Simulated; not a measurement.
Consider MoSe$_{2}$ in the 2H-MoS2 type structure (space group P6_3/mmc, No. 194; a = 3.228 Å, c = 12.347 Å; layered, stacked along the Cartesian z axis).

One thing is altered: the layers are restacked (one layer a cell, next layer shifted by a/√3 one way, start R3m; a/√3 is a third of the long diagonal of a hexagonal layer's cell, and shifts in brackets are in units of the in-plane vectors) and relaxed.

Levels (PAW): PBEsol-D3(BJ) (420 eV, spin-orbit coupling left out); PBEsol+SOC (420 eV, spin-orbit coupling included).

The geometry is relaxed with PBEsol-D3(BJ).

PBEsol-D3(BJ) band gap: 0.54 eV
PBEsol-D3(BJ) smallest direct gap: 1.65 eV
PBEsol-D3(BJ) width of the top valence band: 1.63 eV

Problem. How does going to PBEsol+SOC change the band gap, smallest direct gap and width of the top valence band, and what is the hole mass with PBEsol+SOC?

Solution. The band gap decreases by 0.03 eV, from 0.54 eV to 0.51 eV; the smallest direct gap drops by 0.115 eV (1.65 eV → 1.53 eV); the hole mass with PBEsol+SOC is 2.0 mₑ along k, 0.59 mₑ across (at T); the width of the top valence band decreases by 0.05 eV to 1.58 eV.

Single points use the geometry relaxed with PBEsol-D3(BJ). The spin-orbit shifts are approximate. Effective masses come from finite differences of ±0.01 Å⁻¹. Along k means along the line from Γ to the band edge. No phonon test of stability was made.
